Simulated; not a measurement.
An input for fcc Pd, six planes-slab (6 atoms):

Input:
```yaml
crystal:
  lattice:
    - [2.75, 0.0, 0.0]
    - [-1.375, 2.3815699, 0.0]
    - [0.0, 0.0, 29.227]
  atoms:
    - { symbol: Pd, position: [0.3333333, 0.6666667, 0.3079344] }
    - { symbol: Pd, position: [0.6666667, 0.3333333, 0.3847572] }
    - { symbol: Pd, position: [0.0, 0.0, 0.4615835] }
    - { symbol: Pd, position: [0.3333333, 0.6666667, 0.5384097] }
    - { symbol: Pd, position: [0.6666667, 0.3333333, 0.6152359] }
    - { symbol: Pd, position: [0.0, 0.0, 0.6920587] }
basis:
  ecutwfc: 420
  ecutrho_ratio: 4
  xc_grid: 2
kpoints:
  mp_grid: { grid: [21, 21, 1] }
hamiltonian:
  xc: pbe
  dispersion: d3bj
  pseudopotentials: { kind: paw }
scf:
  n_extra_bands: 21
  occupations: { method: fermi_dirac, width: 0.05 }
output:
  forces: true
  stress: true
relax:
  f_tol: 0.01
  max_steps: 60
  cell: { fix: [c, alpha, beta], stress_tol: 0.02 }
```

The numbers are results of PBE+D3(BJ) (plane waves to 420 eV, PAW), not measurements. No spin–orbit coupling. Its k-point mesh 21×21×1, Fermi–Dirac width 0.05 eV.

Problem. What does the end of the output print (band table and long remarks left out, numbers rounded to eight decimals)?

Solution. 
```
SCF converged after 9 iterations
Free energy (F): -41839.363644 eV
Harris-Foulkes:  -41839.363644 eV  (|F-HF|=1.82e-10)
Internal energy: -41839.254339 eV  (E = F + TS)
E sigma→0 (E₀):  -41839.308991 eV
Entropy (-TS):   -0.109305 eV (-18.217 meV/atom)
Fermi energy:    6.601141 eV
--- Per-component energies (eV) ---
  E_band       = -2234.557707
  E_kinetic    = 3084.350053
  E_local      = -241763.084625  (includes V_loc(G=0)·N_el)
  E_nonlocal   = 1303.750432
  E_hartree    = 119193.832860
  E_xc         = -1011.815871
  E_vxc        = -1269.329580  (∫ρ·V_xc dr)
  E_paw        = -22502.212155  (= ΣΔE_a)
  E_vpaw       = -1977.910823  (= ΣTr[D̂ρ^β])
  E_aug_tail   = 0.001274  (compensation charges beyond the density's cutoff)
  E_ewald      = 99859.297998
  E_disp       = -3.374305  (pairwise vdW)
  E_smearing   = -0.109305  (= −TS)
  E_closure    = 0.000000  (closes the sum)
  Σ components = -41839.363644   (vs F -41839.363644, Δ=0.00e0)
--- Forces (eV/Å), atoms counted from 1 ---
  atom   1  Pd     0.00000000    0.00000000     0.00022855
  atom   2  Pd     0.00000000    0.00000000    -0.00040634
  atom   3  Pd    0.00000000     0.00000000     0.00031298
  atom   4  Pd     0.00000000    0.00000000    -0.00031298
  atom   5  Pd    0.00000000     0.00000000     0.00040634
  atom   6  Pd    0.00000000     0.00000000    -0.00022855
  max |Σ_I F_I| component: 2.89e-19 eV/Å
--- Stress (GPa, compression-positive) ---
        0.010351       0.000000       0.000000
        0.000000       0.010351      0.000000
        0.000000      0.000000      -0.013835
  P = ⅓ Tr σ = 0.0023 GPa (0.023 kbar)
--- Relaxed structure (4 steps of the walk, 4 accepted, 1 SCFs on fresh bases) ---
  F+E_penalty+E_count = -41839.36364379 eV   max|allowed force component| = 4.063e-4 eV/Å   (the final SCF, on the basis selected at the relaxed cell)
  cell:  # Å, volume = 187.0940 Å³
    - [2.71877043, 0.0, 0.0]
    - [-1.35938522, 2.35452426, 0.0]
    - [0.0, 0.0, 29.227]
  atoms:
    - { symbol: Pd, position: [0.33333333, 0.66666667, 0.30467500] }
    - { symbol: Pd, position: [0.66666667, 0.33333333, 0.38342843] }
    - { symbol: Pd, position: [0.0, 0.0, 0.46113699] }
    - { symbol: Pd, position: [0.33333333, 0.66666667, 0.53886301] }
    - { symbol: Pd, position: [0.66666667, 0.33333333, 0.61657157] }
    - { symbol: Pd, position: [0.0, 0.0, 0.69532500] }
```

Cost: about 2.4 core-minutes (a rough figure).
